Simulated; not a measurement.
Starting structure for Ag on a Ru site (surface) in a 3x3 cell of the 1x1 (0001) surface of hcp Ru.

```yaml
crystal:
  lattice:
    - [8.16420, 0.00000, 0.00000]
    - [-4.08210, 7.07041, 0.00000]
    - [0.00000, 0.00000, 25.50000]
  atoms:
    - { symbol: Ru, position: [0.22222, 0.11111, 0.37633] }
    - { symbol: Ru, position: [0.22222, 0.44444, 0.37633] }
    - { symbol: Ru, position: [0.22222, 0.77778, 0.37633] }
    - { symbol: Ru, position: [0.55556, 0.11111, 0.37633] }
    - { symbol: Ru, position: [0.55556, 0.44444, 0.37633] }
    - { symbol: Ru, position: [0.55556, 0.77778, 0.37633] }
    - { symbol: Ru, position: [0.88889, 0.11111, 0.37633] }
    - { symbol: Ru, position: [0.88889, 0.44444, 0.37633] }
    - { symbol: Ru, position: [0.88889, 0.77778, 0.37633] }
    - { symbol: Ru, position: [0.11111, 0.22222, 0.45766] }
    - { symbol: Ru, position: [0.11111, 0.55556, 0.45766] }
    - { symbol: Ru, position: [0.11111, 0.88889, 0.45766] }
    - { symbol: Ru, position: [0.44444, 0.22222, 0.45766] }
    - { symbol: Ru, position: [0.44444, 0.55556, 0.45766] }
    - { symbol: Ru, position: [0.44444, 0.88889, 0.45766] }
    - { symbol: Ru, position: [0.77778, 0.22222, 0.45766] }
    - { symbol: Ru, position: [0.77778, 0.55556, 0.45766] }
    - { symbol: Ru, position: [0.77778, 0.88889, 0.45766] }
    - { symbol: Ru, position: [0.22222, 0.11111, 0.54234] }
    - { symbol: Ru, position: [0.22222, 0.44444, 0.54234] }
    - { symbol: Ru, position: [0.22222, 0.77778, 0.54234] }
    - { symbol: Ru, position: [0.55556, 0.11111, 0.54234] }
    - { symbol: Ru, position: [0.55556, 0.44444, 0.54234] }
    - { symbol: Ru, position: [0.55556, 0.77778, 0.54234] }
    - { symbol: Ru, position: [0.88889, 0.11111, 0.54234] }
    - { symbol: Ru, position: [0.88889, 0.44444, 0.54234] }
    - { symbol: Ru, position: [0.88889, 0.77778, 0.54234] }
    - { symbol: Ag, position: [0.11111, 0.22222, 0.62367] }
    - { symbol: Ru, position: [0.11111, 0.55556, 0.62367] }
    - { symbol: Ru, position: [0.11111, 0.88889, 0.62367] }
    - { symbol: Ru, position: [0.44444, 0.22222, 0.62367] }
    - { symbol: Ru, position: [0.44444, 0.55556, 0.62367] }
    - { symbol: Ru, position: [0.44444, 0.88889, 0.62367] }
    - { symbol: Ru, position: [0.77778, 0.22222, 0.62367] }
    - { symbol: Ru, position: [0.77778, 0.55556, 0.62367] }
    - { symbol: Ru, position: [0.77778, 0.88889, 0.62367] }
```

Calculation: PBE (plane waves to 420 eV, PAW).

Model: 36-atom slab, 6.3 Å thick at the start (thin: gaps and levels are the slab's own), 4x4x1 mesh, Fermi-Dirac 0.1 eV, dipole correction, 9 atoms held, the rest relaxed; symmetry of the start imposed; no spin, no spin-orbit, no U. Held atoms (counted from 1): 1, 2, 3, 4, 5, 6, 7, 8, 9.

Q: Which atoms move most when this structure relaxes, how far, and what energy is gained?

A: the energy falls by 0.72 eV. Moves over a fifth of the largest (Å, atoms counted from 1):

```tsv
atom	Δx	Δy	Δz
Ag28	0.00	0.00	0.44
```

Path of the relaxation:

```tsv
step	E − E_final (eV)	largest force component (eV/Å)
1	0.725	2.882
2	0.113	0.860
3	0.008	0.156
4	0.000	0.034
5	0.000	0.006
```
